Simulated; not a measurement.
# A computed series for CsPbCl3: response to strain

Start from CsPbCl3 in the cubic perovskite structure (space group Pm-3m, No. 221; a = 5.7356 Å). Axes: x, y, z lie along the cube axes.

Strains are applied to the cell and any free atomic positions relax; under biaxial strain the out-of-plane vector relaxes too.

Level of theory: plane-wave PAW DFT at the PBE level (unnamed code 420 eV), without spin-orbit coupling.

| biaxial strain, plane normal [001], relaxed out of plane (%) | out-of-plane strain (%) |
|---|---|
| 0 | 0.00 |
| 0.6 | ? |
| 1.2 | -0.39 |
| 1.8 | -0.57 |
| 2.4 | -0.75 |
| 3 | -0.93 |

Fit ε⊥ = −νε + γε² (strains in %) to the rows shown and predict the withheld row.

Least squares on the printed values gives ν = 0.33 (the biaxial Poisson response) and γ = 0.007 (largest residual 0.00 %); this predicts -0.20 %, and the run gives -0.20 %, in agreement.

Whether these cells are dynamically stable was not tested. Many cubic perovskites are stable only at high temperature; tilts and polar distortions were not tested. This is not the structure that CsPbCl3 has at room temperature and ambient pressure.
